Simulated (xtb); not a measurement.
xtb 6.7.1, GFN2-xTB: Si(Cl)(NCO)(NMe2)2 (CN(C)[Si](Cl)(N=C=O)N(C)C), 23 atoms. The geometry is a generated start, not checked to be a minimum at this level.

```json
{
 "method": "GFN2-xTB",
 "--acc": "1 (default)",
 "--etemp (K)": "300 (default)",
 "detailed input (--input)": "none: ANC optimiser, Lindh (1995) Hessian, microcycle=20, maxdispl=1.0, hlow=0.01 (default)",
 "basis_functions": "68",
 "valence_electrons": "64"
}
```

```xyz
23

C      1.8954    -0.7473     0.3620
N      1.2576     0.1783    -0.5494
C      2.2158     0.8850    -1.3662
Si    -0.3374     0.7326    -0.2469
Cl    -0.9240     1.8554    -1.8234
N     -0.5064     1.7447     1.1559
C     -0.0844     2.6212     1.8389
O      0.2541     3.4486     2.5698
N     -1.3069    -0.6293     0.1157
C     -2.4709    -0.5669     0.9695
C     -1.3174    -1.7904    -0.7462
H      2.5135    -1.4485    -0.2035
H      2.5356    -0.2213     1.0772
H      1.1396    -1.2990     0.9117
H      2.8359     0.1652    -1.9070
H      1.7032     1.5147    -2.0864
H      2.8729     1.5143    -0.7561
H     -2.5335    -1.4782     1.5695
H     -3.3909    -0.4771     0.3827
H     -2.3921     0.2883     1.6323
H     -0.4103    -1.8128    -1.3425
H     -1.3675    -2.6984    -0.1379
H     -2.1821    -1.7791    -1.4197
```

The structure is relaxed from this start with --opt LEVEL for the levels crude, sloppy, loose, lax, normal, tight, vtight, extreme, once each. Up to the end of the extreme run atoms move by at most 0.20 Å along an axis.

What is the loosest level that ends within 1 meV of the extreme run, and how many cycles does it take?

normal: 11 cycles against 32, ending 0.070 meV above.

```json
[
 {"level": "crude", "cycles": "1", "energy above the extreme run (meV)": "2.7", "gradient norm (eV/Å)": "0.15"},
 {"level": "sloppy", "cycles": "1", "energy above the extreme run (meV)": "2.7", "gradient norm (eV/Å)": "0.15"},
 {"level": "loose", "cycles": "1", "energy above the extreme run (meV)": "2.7", "gradient norm (eV/Å)": "0.15"},
 {"level": "lax", "cycles": "4", "energy above the extreme run (meV)": "1.9", "gradient norm (eV/Å)": "0.033"},
 {"level": "normal", "cycles": "11", "energy above the extreme run (meV)": "0.070", "gradient norm (eV/Å)": "0.017"},
 {"level": "tight", "cycles": "11", "energy above the extreme run (meV)": "0.070", "gradient norm (eV/Å)": "0.017"},
 {"level": "vtight", "cycles": "18", "energy above the extreme run (meV)": "0.010", "gradient norm (eV/Å)": "0.0029"},
 {"level": "extreme", "cycles": "32", "energy above the extreme run (meV)": "—", "gradient norm (eV/Å)": "0.0021"}
]
```
